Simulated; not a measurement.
Start of a relaxation of tetragonal MoSi2 (0 0 1) on zinc-blende InSb (0 0 1) (film strained to the substrate, started from cuts of the bulks and a machine-learned relaxation; slabs In4Sb4 and Mo6Si16, which can lie off the formulas), prepared with a machine-learned potential:

```
CELL_PARAMETERS angstrom
      4.69343     0.00000     0.00383
      0.00000     4.69343     0.00426
      1.58845     1.20019    28.73548
ATOMIC_POSITIONS crystal
  In 0.93471 0.94733 0.21109
  In 0.49429 0.47855 0.09456
  In 0.77960 0.88071 0.44626
  In 0.41021 0.41600 0.32826
  Sb 0.96832 0.46244 0.15285
  Sb 0.42894 0.99451 0.03368
  Sb 0.89258 0.40005 0.38664
  Sb 0.41528 0.93129 0.26997
  Mo 0.41996 0.06500 0.73661
  Mo 0.91877 0.56843 0.73894
  Si 0.48159 0.54195 0.51683
  Si 0.00489 0.20577 0.51682
  Si 0.47768 0.06422 0.55681
  Si 0.98895 0.63904 0.56108
  Mo 0.47527 0.59906 0.60498
  Mo 0.96079 0.10811 0.60428
  Si 0.44940 0.08586 0.64548
  Si 0.96057 0.59270 0.64815
  Si 0.43046 0.57713 0.69507
  Si 0.93343 0.08341 0.69461
  Si 0.40115 0.55436 0.78118
  Si 0.90143 0.05695 0.78114
  Si 0.40360 0.04347 0.82630
  Si 0.88525 0.53870 0.83213
  Mo 0.37031 0.53088 0.87138
  Mo 0.88163 0.02790 0.87087
  Si 0.36784 0.02181 0.91121
  Si 0.91514 0.52477 0.92550
  Si 0.39423 0.50760 0.95984
  Si 0.76668 0.01173 0.95863
```

These are PBE (plane waves to 420 eV, PAW) values and carry that method's errors. No spin–orbit coupling; the runs are not spin-polarised. Its k-point mesh 7×7×1, Fermi–Dirac width 0.05 eV.

Held fixed: cell quantities a, b, gamma; free forces relaxed under 0.04 eV/Å.

Question: What does it relax into, and how much energy is released?

Answer: The energy falls by 1.328 eV, and the end has space group P1.

```
CELL_PARAMETERS angstrom
      4.69321     0.00064    -0.04552
      0.00050     4.69195     0.11764
      1.28657     1.89431    28.52815
ATOMIC_POSITIONS crystal
  In 0.86112 0.09421 0.20734
  In 0.38466 0.39762 0.09977
  In 0.79982 0.92539 0.44467
  In 0.33806 0.51454 0.32405
  Sb 0.87402 0.62325 0.14667
  Sb 0.38692 0.94334 0.01900
  Sb 0.82513 0.46584 0.38310
  Sb 0.34923 0.04681 0.26577
  Mo 0.44572 0.04256 0.73962
  Mo 0.94575 0.54124 0.73987
  Si 0.46689 0.59049 0.50952
  Si 0.01255 0.23309 0.51159
  Si 0.49190 0.13440 0.55820
  Si 0.97830 0.65121 0.55843
  Mo 0.47343 0.61596 0.60187
  Mo 0.97665 0.12027 0.60286
  Si 0.46607 0.09153 0.64790
  Si 0.96488 0.59368 0.64807
  Si 0.45546 0.56700 0.69427
  Si 0.95547 0.06696 0.69451
  Si 0.43608 0.51646 0.78444
  Si 0.93605 0.01667 0.78469
  Si 0.42626 0.99062 0.82987
  Si 0.92583 0.49088 0.83222
  Mo 0.41639 0.46652 0.87665
  Mo 0.91592 0.96355 0.87749
  Si 0.40779 0.94949 0.91631
  Si 0.90445 0.44082 0.92782
  Si 0.39547 0.44862 0.96619
  Si 0.89666 0.91669 0.96841
```
